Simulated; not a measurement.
MgSe (P6₃mc, No. 186, 4 atoms in the cell; start mp-1018040; a measured phase of this formula has another space group), treated with r²SCAN+rVV10 (PAW).

Settings: plane-wave cutoff 560 eV, 12×12×6 k mesh (along the axes of the cell as run), Fermi–Dirac smearing 0.01 eV, scalar-relativistic PAW data made under PBE.

Cell (relaxed at this level):

```cif
data_Mg2Se2
_chemical_formula_sum 'Mg2 Se2'
_space_group_name_H-M_alt 'P 1'
_space_group_IT_number 1
_cell_length_a 4.20853
_cell_length_b 4.20853
_cell_length_c 6.79140
_cell_angle_alpha 90.000
_cell_angle_beta 90.000
_cell_angle_gamma 120.000
loop_
_space_group_symop_operation_xyz
  'x, y, z'
loop_
_atom_site_label
_atom_site_type_symbol
_atom_site_fract_x
_atom_site_fract_y
_atom_site_fract_z
_atom_site_occupancy
Mg1 Mg 0.66667 0.33333 0.49813 1
Mg2 Mg 0.33333 0.66667 0.99813 1
Se1 Se 0.66667 0.33333 0.87687 1
Se2 Se 0.33333 0.66667 0.37687 1
```

Question: What does this level give for the band gap?

Answer: 
- band gap: 3.33 eV (direct)

Spin–orbit coupling is not included.

Static lattice: no zero-point or thermal effects.

A start named mp-… is a Materials Project structure, which need not be a measured phase.
